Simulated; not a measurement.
A structure of (SrSnO3)4/(NaTaO3)4 cubic perovskite (001) superlattice on SrSnO3 (SrSnO3 and NaTaO3 held in this type, which need not be the stable form; untilted, as the cell's symmetry holds it, where a distortion can lie lower) off equilibrium:

```yaml
crystal:
  lattice:
    - [4.10695, 0.00000, 0.00000]
    - [0.00000, 4.10695, 0.00000]
    - [0.00000, 0.00000, 31.97228]
  atoms:
    - { symbol: Sr, position: [0.00000, 0.00000, 0.00000] }
    - { symbol: O, position: [0.50000, 0.50000, 0.00000] }
    - { symbol: Sn, position: [0.50000, 0.50000, 0.06423] }
    - { symbol: O, position: [0.50000, 0.00000, 0.06423] }
    - { symbol: O, position: [0.00000, 0.50000, 0.06423] }
    - { symbol: Sr, position: [0.00000, 0.00000, 0.12845] }
    - { symbol: O, position: [0.50000, 0.50000, 0.12845] }
    - { symbol: Sn, position: [0.50000, 0.50000, 0.19268] }
    - { symbol: O, position: [0.50000, 0.00000, 0.19268] }
    - { symbol: O, position: [0.00000, 0.50000, 0.19268] }
    - { symbol: Sr, position: [0.00000, 0.00000, 0.25691] }
    - { symbol: O, position: [0.50000, 0.50000, 0.25691] }
    - { symbol: Sn, position: [0.50000, 0.50000, 0.32113] }
    - { symbol: O, position: [0.50000, 0.00000, 0.32113] }
    - { symbol: O, position: [0.00000, 0.50000, 0.32113] }
    - { symbol: Sr, position: [0.00000, 0.00000, 0.38536] }
    - { symbol: O, position: [0.50000, 0.50000, 0.38536] }
    - { symbol: Sn, position: [0.50000, 0.50000, 0.44959] }
    - { symbol: O, position: [0.50000, 0.00000, 0.44959] }
    - { symbol: O, position: [0.00000, 0.50000, 0.44959] }
    - { symbol: Na, position: [0.00000, 0.00000, 0.51209] }
    - { symbol: O, position: [0.50000, 0.50000, 0.51209] }
    - { symbol: Ta, position: [0.50000, 0.50000, 0.57286] }
    - { symbol: O, position: [0.50000, 0.00000, 0.57286] }
    - { symbol: O, position: [0.00000, 0.50000, 0.57286] }
    - { symbol: Na, position: [0.00000, 0.00000, 0.63363] }
    - { symbol: O, position: [0.50000, 0.50000, 0.63363] }
    - { symbol: Ta, position: [0.50000, 0.50000, 0.69441] }
    - { symbol: O, position: [0.50000, 0.00000, 0.69441] }
    - { symbol: O, position: [0.00000, 0.50000, 0.69441] }
    - { symbol: Na, position: [0.00000, 0.00000, 0.75518] }
    - { symbol: O, position: [0.50000, 0.50000, 0.75518] }
    - { symbol: Ta, position: [0.50000, 0.50000, 0.81595] }
    - { symbol: O, position: [0.50000, 0.00000, 0.81595] }
    - { symbol: O, position: [0.00000, 0.50000, 0.81595] }
    - { symbol: Na, position: [0.00000, 0.00000, 0.87673] }
    - { symbol: O, position: [0.50000, 0.50000, 0.87673] }
    - { symbol: Ta, position: [0.50000, 0.50000, 0.93750] }
    - { symbol: O, position: [0.50000, 0.00000, 0.93750] }
    - { symbol: O, position: [0.00000, 0.50000, 0.93750] }
```

These are PBE (plane waves to 420 eV, PAW) values and carry that method's errors. Spin–orbit coupling is left out; the runs are not spin-polarised. Its k-point mesh 9×9×1, Fermi–Dirac width 0.05 eV.

### Question
What forces act on the atoms (eV/Å, in the order given), and what is the pressure?

### Answer
| atom | Fx | Fy | Fz |
|---|---|---|---|
| Sr1 | 0.000 | 0.000 | 0.466 |
| O2 | 0.000 | 0.000 | -0.986 |
| Sn3 | 0.000 | 0.000 | 1.476 |
| O4 | 0.000 | 0.000 | -0.587 |
| O5 | 0.000 | 0.000 | -0.587 |
| Sr6 | 0.000 | 0.000 | 0.670 |
| O7 | 0.000 | 0.000 | -0.799 |
| Sn8 | 0.000 | 0.000 | 1.005 |
| O9 | 0.000 | 0.000 | -0.411 |
| O10 | 0.000 | 0.000 | -0.411 |
| Sr11 | 0.000 | 0.000 | 0.552 |
| O12 | 0.000 | 0.000 | -0.684 |
| Sn13 | 0.000 | 0.000 | 0.884 |
| O14 | 0.000 | 0.000 | -0.366 |
| O15 | 0.000 | 0.000 | -0.366 |
| Sr16 | 0.000 | 0.000 | 0.592 |
| O17 | 0.000 | 0.000 | -0.699 |
| Sn18 | 0.000 | 0.000 | 0.435 |
| O19 | 0.000 | 0.000 | -0.636 |
| O20 | 0.000 | 0.000 | -0.636 |
| Na21 | 0.000 | 0.000 | -0.125 |
| O22 | 0.000 | 0.000 | 1.476 |
| Ta23 | 0.000 | 0.000 | -2.846 |
| O24 | 0.000 | 0.000 | 0.501 |
| O25 | 0.000 | 0.000 | 0.501 |
| Na26 | 0.000 | 0.000 | -0.292 |
| O27 | 0.000 | 0.000 | 1.746 |
| Ta28 | 0.000 | 0.000 | -2.284 |
| O29 | 0.000 | 0.000 | 0.398 |
| O30 | 0.000 | 0.000 | 0.398 |
| Na31 | 0.000 | 0.000 | -0.294 |
| O32 | 0.000 | 0.000 | 1.787 |
| Ta33 | 0.000 | 0.000 | -2.312 |
| O34 | 0.000 | 0.000 | 0.400 |
| O35 | 0.000 | 0.000 | 0.400 |
| Na36 | 0.000 | 0.000 | -0.390 |
| O37 | 0.000 | 0.000 | 1.891 |
| Ta38 | 0.000 | 0.000 | -1.175 |
| O39 | 0.000 | 0.000 | 0.653 |
| O40 | 0.000 | 0.000 | 0.653 |

Pressure: -2.62 GPa.
